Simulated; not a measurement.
The slab is Mo(110), 3x3 cell, 3 layers, lowest layer fixed; cell 9.4 x 8.1 Å at 55°; about 4 Å thick over the host's atoms, 9 atoms held. Method: PBE-D3(BJ) (plane waves to 420 eV, PAW). k mesh 4 x 4 x 1. The slab states were run without spin polarisation. No Hubbard U. Results hold for this slab, coverage and mesh. Electronic energies at 0 K: ends relaxed, saddle points by climbing-image NEB or a search from the band's top, no zero-point energy. The ends were relaxed from one prepared geometry each.

The reaction: the adsorbed fragment of B2H6 loses a further H (ending with Mo(9)-H(a5), Mo(15)-H(a5), Mo(18)-H(a4), Mo(24)-H(a5)), starting from the product of an earlier step (B2H6 dissociates at its B-H bond, H on Mo and B on Mo (to a Mo site 2.7 Å from the first)).

Top of the path, atoms near the reaction:

| atom | x (Å) | y (Å) | z (Å) |
|---|---|---|---|
| Mo(0) | 9.330 | 0.043 | 5.367 |
| Mo(1) | 1.568 | 0.011 | 3.157 |
| Mo(3) | 1.607 | 2.249 | 5.333 |
| Mo(6) | 7.840 | -2.224 | 5.305 |
| Mo(7) | -0.011 | -2.209 | 3.159 |
| Mo(9) | 3.085 | 0.019 | 5.420 |
| Mo(10) | 4.699 | -0.016 | 3.145 |
| Mo(12) | 0.010 | -4.390 | 5.278 |
| Mo(15) | 1.558 | -2.245 | 5.326 |
| Mo(16) | 3.123 | -2.218 | 3.188 |
| Mo(18) | 6.226 | 0.000 | 5.335 |
| Mo(19) | 7.819 | 0.008 | 3.130 |
| Mo(21) | 3.097 | -4.419 | 5.326 |
| Mo(24) | 4.686 | -2.239 | 5.370 |
| Mo(25) | 6.253 | -2.212 | 3.165 |
| B(a0) | 1.497 | 0.737 | 6.994 |
| B(a1) | 0.099 | 1.910 | 6.914 |
| H(a2) | 7.810 | -0.653 | 6.427 |
| H(a3) | 1.739 | 0.469 | 8.141 |
| H(a4) | 4.697 | -0.620 | 6.447 |
| H(a5) | 2.032 | -0.907 | 6.640 |
| H(a6) | 0.889 | 3.121 | 6.827 |
| H(a7) | -0.510 | 2.088 | 7.937 |

A partial Hessian moves only the atoms 0, 1, 9, a0, a1, a3, a4, a5; the rest stay at rest.

Task: What modes does it give at the top, and is this a first-order saddle within these atoms?

Result: 587i, 134, 148, 166, 168, 188, 192, 202, 207, 213, 237, 288, 377, 480, 485, 570, 669, 812, 912, 914, 1092, 1128, 1315, 2534 cm^-1. One clearly imaginary mode, so it is.

Task: At the start the same atoms give 144, 156, 162, 168, 182, 198, 203, 205, 212, 278, 332, 360, 429, 483, 520, 624, 702, 715, 914, 1018, 1147, 1418, 1679, 2529 cm^-1. What is the zero-point correction to the barrier, and the harmonic (Vineyard) prefactor?

Result: Zero-point correction -0.08 eV, half the sum of the real modes at the top less that at the start, which turns the barrier of 0.34 eV into 0.26 eV. Prefactor about 4e+13 per second, the product of the start's frequencies over that of the top's real ones, within this small set of atoms; it goes with the uncorrected barrier, not with the corrected one.
